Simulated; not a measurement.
Starting structure for O on the 1x1 (110) surface of zinc-blende InP (cut with top plane In + P), one in a 2x1 cell, started at the site 'bridge In-P (span 5.2 Å)'.

```xyz
21
Lattice="8.4287 0.0000 0.0000 0.0000 5.9600 0.0000 0.0000 0.0000 27.5000" Properties=species:S:1:pos:R:3 pbc="T T T"
In     2.1072     3.2797     9.9715
In     6.3215     3.2797     9.9715
P      0.0000     4.5328     9.3145
P      4.2144     4.5328     9.3145
In     0.0000    -0.1360    11.5677
In     4.2144    -0.1360    11.5677
P      2.1072     1.3599    11.6470
P      6.3215     1.3599    11.6470
In     2.1072     2.8716    13.7501
In     6.3215     2.8716    13.7501
P      0.0000     4.3858    13.7499
P      4.2144     4.3858    13.7499
In     0.0000    -0.1360    15.9322
In     4.2144    -0.1360    15.9322
P      2.1072     1.3598    15.8531
P      6.3215     1.3598    15.8531
In     2.1072     3.2796    17.5286
In     6.3215     3.2796    17.5286
P      0.0000     4.5328    18.1854
P      4.2144     4.5328    18.1854
O      1.0536     0.9262    18.9654
```

These are PBE (plane waves to 420 eV, PAW) values and carry that method's errors.

Model: 21-atom slab, 8.9 Å thick at the start under the adsorbate (thin: gaps and levels are the slab's own), 3x4x1 mesh, Fermi-Dirac 0.01 eV, dipole correction, 8 atoms held, the rest relaxed; no symmetry held; spin-polarised, no spin-orbit, no U, no dispersion correction. Held atoms (counted from 1): 1, 2, 3, 4, 5, 6, 7, 8.

### Question
Which atoms move most when this structure relaxes, how far, and what energy is gained?

### Answer
the energy falls by 3.80 eV. At the end it is bonded to P. In PBE it is, or lies within 0.03 eV of, the lowest of the starts that converged. Moves over a fifth of the largest (Å, atoms counted from 1):

| atom | Δx | Δy | Δz |
|---|---|---|---|
| O21 | -1.04 | -1.42 | 0.30 |

Path of the relaxation:

```json
[
 {"step": "1", "E − E_final (eV)": "3.797"},
 {"step": "3", "E − E_final (eV)": "3.284"},
 {"step": "5", "E − E_final (eV)": "2.078"},
 {"step": "7", "E − E_final (eV)": "1.041"},
 {"step": "10", "E − E_final (eV)": "0.205"},
 {"step": "12", "E − E_final (eV)": "0.056"},
 {"step": "14", "E − E_final (eV)": "0.004"},
 {"step": "16", "E − E_final (eV)": "0.000"}
]
```
